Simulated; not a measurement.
# A computed series for CoPdO2: response to strain

The parent structure is CoPdO2 (space group R-3m, No. 166; a = 2.862 Å, c = 17.859 Å (hexagonal axes); not spin-polarised; relaxed with 0.1 eV smearing). Axes: x lies along a and z along c of the hexagonal cell.

Strains are applied to the cell and any free atomic positions relax; under biaxial strain the out-of-plane vector relaxes too.

Level of theory: PBE, no spin-orbit coupling, earlier PAW set.

Notes on the quantities. energy relative to the base: free energy F; pressure: mean of the normal stresses, compression positive.

| change | energy relative to the base | volume per atom | pressure |
|---|---|---|---|
| base | 0 meV/atom | 10.56 Å³ | 0.0 GPa |
| biaxial strain +1.00 %, plane normal [001], relaxed out of plane | +2.2 meV/atom | 10.72 Å³ | -2.2 GPa |
| isotropic strain −3.53 % | +88 meV/atom | 9.48 Å³ | 28.9 GPa |
| isotropic strain −3.19 % | [?] | 9.58 Å³ | [?] |
| isotropic strain −1.51 % | +15 meV/atom | 10.09 Å³ | 10.5 GPa |
| isotropic strain +1.13 % | +7.4 meV/atom | 10.92 Å³ | -6.3 GPa |
| uniaxial strain ε_xx = −4.94 % | +27 meV/atom | 10.04 Å³ | 10.5 GPa |
| uniaxial strain ε_yy = −0.31 % | +0.1 meV/atom | 10.53 Å³ | 0.6 GPa |
| uniaxial strain ε_yy = +0.36 % | +0.1 meV/atom | 10.60 Å³ | -0.6 GPa |
| uniaxial strain ε_zz = +4.15 % | +25 meV/atom | 11.00 Å³ | -8.5 GPa |

**Question.** Fill in the withheld entries from the trend.

**Answer.** 
- isotropic strain −3.19 %, energy relative to the base: +70 meV/atom
- isotropic strain −3.19 %, pressure: 25.4 GPa

No phonon test of stability was made. Seeded moments were not kept for the base. No Hubbard U is applied and the magnetic state is the run's own (CoPdO2 not spin-polarised; CoPdO2 non-magnetic); other magnetic orders, which need larger cells, were not tried and can change the gap. The final runs are not spin-polarised. An odd electron count without spin: CoPdO2.
